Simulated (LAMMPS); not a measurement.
MD from the crystal across the composition of CeO2 (fluorite) with a share x of Ce sites Gd and one O vacancy for every two Gd; each row has its own temperature. The volume per atom rises with x because O sites are emptied, not because the lattice swells: the edge of the simulation box, with the same number of cation sites in each row, stays between 22.0 and 22.1 Å.

Level of theory: classical MD, Buckingham potential of Lewis and Catlow, J. Phys. C 18, 1149 (1985), first set, used with rigid ions (no shells), PPPM sums, short-range terms cut at 10 Å, modified for these runs by an r^-4 repulsive force inside the short-range force's maximum (LAMMPS).

```json
[
 {"x": "0.08", "volume": "14.173 ± 0.002 Å³/atom", "state": "crystal in place, with slow hops of O within 100 ps", "enthalpy": "-33.3793 ± 0.0009 eV/atom", "T (K)": "1200"},
 {"x": "0.16", "volume": "14.262 ± 0.001 Å³/atom", "state": "crystal in place, with slow hops of O within 100 ps", "enthalpy": "-32.9174 ± 0.0004 eV/atom", "T (K)": "1000"},
 {"x": "0.3", "volume": "14.639 ± 0.003 Å³/atom", "state": "crystal in place, with slow hops of O within 100 ps", "enthalpy": "-31.891 ± 0.001 eV/atom", "T (K)": "1200"}
]
```

Caution: the potential ionic pair potential lewis1985a is fitted to static crystal properties with a polarisable anion, which is rigid here.

Caution: the random arrangement on this lattice is imposed, and need not be a phase that exists in equilibrium.

States go by the mean squared displacement: a species diffuses where it passes 1.5 Å², still rises and gives D over 1e-6 cm²/s; a crystal has left its structure where atoms lie 0.35 Å off their sites on average or a cubic box changes its shape by 3 %, or the axial ratios of another lie 8 % off the starting cell's, which the potential's own relaxation can also do.

The ± values are statistical; the model's systematic error is not in them.
